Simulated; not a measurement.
# Several settings converged on a (110) slab of CdTe (cut from a parent of space group no. 216; 8 atoms in the cell)

```
CELL_PARAMETERS angstrom
      6.49944     0.00000     0.00000
      0.00000     4.59580     0.00000
      0.00000     0.00000    20.89371
ATOMIC_POSITIONS crystal
  Cd 0.00000 0.25000 0.44501
  Cd 0.50000 0.75000 0.33503
  Cd 0.00000 0.25000 0.66497
  Cd 0.50000 0.75000 0.55499
  Te 0.25000 0.25000 0.33503
  Te 0.75000 0.75000 0.44501
  Te 0.25000 0.25000 0.55499
  Te 0.75000 0.75000 0.66497
```

Base method: PBE (plane waves, PAW).

Base settings: basis.ecutwfc = 420 eV; kpoints.mp_grid.grid = 2 3 1; hamiltonian.xc = pbe; hamiltonian.pseudopotentials = {kind: paw} (the program's default PAW files); scf.occupations.method = fermi_dirac; scf.occupations.width = 0.05 eV.

The count of work is k-points × plane waves × bands × iterations; it is no time. Core times come from one kind of shared machine, to one figure; runs under 30 s give none.

**The vacuum**

The mesh stays at the base's, so the ladder's end is converged at best in this setting alone.

Only quantities that move along the ladder and can be compared are tabulated; the gap is left out on so coarse a mesh.

| vacuum between outermost atoms (Å) | free energy less the last step's (meV/atom) | largest difference of a force vector from the last step's (eV/Å) | count of work / last |
|---|---|---|---|
| 3.0 | -59.39 | 0.971 | 0.31 |
| 4.0 | -5.80 | 0.238 | 0.34 |
| 5.0 | 0.86 | 0.036 | 0.37 |
| 6.0 | 0.33 | 0.008 | 0.35 |
| 7.0 | 0.04 | 0.003 | 0.38 |
| 8.0 | -0.01 | 0.001 | 0.40 |
| 10.0 | -0.02 | 0.000 | 0.46 |
| 12.0 | 0.00 | 0.000 | 0.51 |
| 14.0 | 0.00 | 0.000 | 0.57 |
| 17.0 | 0.00 | 0.000 | 0.65 |
| 20.0 | 0.00 | 0.000 | 0.73 |
| 25.0 | 0.00 | 0.000 | 0.86 |
| 30.0 | 0.00 | 0.000 | 1.0 |

Smallest vacuum between outermost atoms (Å) that holds the free energy within 2 meV/atom of the last step, with all finer ones: 5.0, at 0.37 of the last step's count of work; the step before is off by 5.8 meV/atom.

Smallest vacuum between outermost atoms (Å) that holds the forces within 0.02 eV/Å of the last step, with all finer ones: 6.0, at 0.35 of the last step's count of work; the step before is off by 0.036 eV/Å.

**The k-point mesh**

Only quantities that move along the ladder and can be compared are tabulated.

```csv
kpoints.mp_grid.grid,free energy less the last step's (meV/atom),largest difference of a force vector from the last step's (eV/Å),count of work / last,core time / last (rough)
1 2 1,102.55,0.236,0.048,–
2 2 1,105.38,0.165,0.095,–
2 3 1,23.08,0.040,0.083,–
3 4 1,6.15,0.011,0.12,–
3 5 1,2.09,0.005,0.12,–
4 5 1,1.87,0.003,0.19,–
5 6 1,0.64,0.001,0.29,0.2
5 7 1,0.25,0.001,0.25,0.2
6 9 1,0.05,0.000,0.42,0.2
7 10 1,0.02,0.000,0.50,0.4
8 12 1,0.00,0.000,0.73,0.6
10 14 1,0.00,0.000,1.0,1
```

Coarsest kpoints.mp_grid.grid that holds the free energy within 1 meV/atom of the last step, with all finer ones: 5 6 1, at 0.29 of the last step's count of work and about 0.2 of the last step's time; the step before is off by 1.9 meV/atom.

Coarsest kpoints.mp_grid.grid that holds the forces within 0.005 eV/Å of the last step, with all finer ones: 4 5 1, at 0.19 of the last step's count of work; the step before is off by 0.005 eV/Å.

**The plane-wave cutoff**

The mesh stays at the base's, so the ladder's end is converged at best in this setting alone.

Only quantities that move along the ladder and can be compared are tabulated; the gap is left out on so coarse a mesh.

| basis.ecutwfc | free energy less the last step's (meV/atom) | largest difference of a force vector from the last step's (eV/Å) | count of work / last |
|---|---|---|---|
| 210 eV | 6770.38 | 0.246 | 0.16 |
| 250 eV | 1220.92 | 0.063 | 0.19 |
| 295 eV | 121.49 | 0.008 | 0.21 |
| 355 eV | 4.08 | 0.001 | 0.27 |
| 420 eV | 1.75 | 0.001 | 0.35 |
| 505 eV | 0.27 | 0.000 | 0.47 |
| 630 eV | 0.07 | 0.000 | 0.65 |
| 840 eV | 0.00 | 0.000 | 1.0 |

Coarsest basis.ecutwfc that holds the forces within 0.005 eV/Å of the last step, with all finer ones: 355 eV, at 0.27 of the last step's count of work; the step before is off by 0.008 eV/Å.

Coarsest basis.ecutwfc that holds the free energy within 0.5 meV/atom of the last step, with all finer ones: 505 eV; the step before is off by 1.7 meV/atom.

On the base run: the starting cell has typed, rounded lattice constants, without a prior relaxation at this level. The slab is cut from that crystal, and its faces are unrelaxed. Its lattice was rescaled by up to half a per cent. Spin polarisation is off, though cut faces can carry moments; a gap of a slab can lie between surface states.

Keys are those of the program.
